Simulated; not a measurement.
GeTe under load (space group R3m), the program with r2SCAN with spin-orbit coupling, rigid bands. Condition of this run: hydrostatic pressure 2 GPa (the target of the relaxation). Band gap 0.36 eV, N_c = 7.35e18 cm⁻³ and N_v = 1.62e19 cm⁻³ at 300 K, conductivity masses along y (a = (2.07, 1.20, 3.56) Å; b = (-2.07, 1.20, 3.56) Å; c = (0.00, -2.40, 3.56) Å) of 0.262 mₑ (electrons) and 0.166 mₑ (holes). Take k_BT = 0.02585 eV.

Problem. Find the intrinsic carrier density and the intrinsic Fermi level.

Solution. n_i = √(N_c N_v) exp(−E_g/2k_BT) = 1.09e19 × exp(−6.96) = 1.0e16 cm⁻³. The level lies (k_BT/2) ln(N_v/N_c) = 10 meV from mid-gap (positive towards the conduction band). Each 0.1 eV added to the gap lowers n_i by a factor of 6.9.

Problem. What built-in voltage has an abrupt junction with N_A = 1e17 and N_D = 1e17 cm⁻³, all dopants ionised?

Solution. V_bi = E_g/e − (k_BT/e) ln(N_c N_v/(N_A N_D)) = 0.36 − 0.02585 × 9.38 = 0.12 V, for the computed gap.

Problem. What thermal injection velocity √(2k_BT/πm) limits a ballistic channel along the direction named?

Solution. 1.05e7 cm/s for electrons and 1.32e7 cm/s for holes, a ratio of √(m_h/m_e) = 0.796, for dilute carriers.

Rigid bands with the computed gap; masses take one relaxation time for all states.
